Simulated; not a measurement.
# Mg2Si: pressure −1 GPa

Consider Mg₂Si (space group Fm-3m, No. 225; a = 6.338 Å).

It is then changed as follows: hydrostatic tension (pressure −1 GPa).

Calculations: r2SCAN, PAW, 500 eV (spin-orbit coupling left out). Settings: 9×9×9 k-points, 0.05 eV Fermi–Dirac smearing.

```tsv
quantity	base	changed	shift
volume per atom	21.22 Å³	21.60 Å³	+0.386 Å³
density	2.00 g/cm³	1.97 g/cm³	-0.036 g/cm³
lattice parameter a	6.338 Å	6.376 Å	+0.038 Å
shortest interatomic distance	2.744 Å	2.761 Å	+0.017 Å
enthalpy H = E + PV relative to the base's energy	–	-0.13 eV/atom	–
band gap	0.45 eV	0.47 eV	+0.02 eV
gap character	indirect, Γ → X	indirect, Γ → X	–
smallest direct gap	2.48 eV	2.39 eV	-0.09 eV
mean gap deformation potential ΔEg/Δln V	–	+1.1 eV	–
electron mass	0.56 mₑ along k, 0.19 mₑ across (at X)	0.56 mₑ along k, 0.19 mₑ across (at X)	–
hole mass (degenerate bands, along [100])	0.17, 0.34, 0.34 mₑ (at Γ)	0.17, 0.34, 0.34 mₑ (at Γ)	–
valley order (the lowest conduction-band minima on the path, energy above the VBM, named in the base's zone)	X along ⟨100⟩ 0.45 eV; L along ⟨111⟩ 1.76 eV	X along ⟨100⟩ 0.47 eV; L along ⟨111⟩ 1.68 eV	–
```

Final structure:

```xyz
3
Lattice="0.0000 3.1880 3.1880 3.1880 0.0000 3.1880 3.1880 3.1880 0.0000" Properties=species:S:1:pos:R:3 pbc="T T T"
Si     0.0000     0.0000     0.0000
Mg     1.5940     1.5940     1.5940
Mg     4.7821     4.7821     4.7821
```

Load acts through the strain it causes; cell and atoms are relaxed under it. Effective masses come from finite differences of ±0.01 Å⁻¹. Along k means along the line from Γ to the band edge. Whether these cells are dynamically stable was not tested.
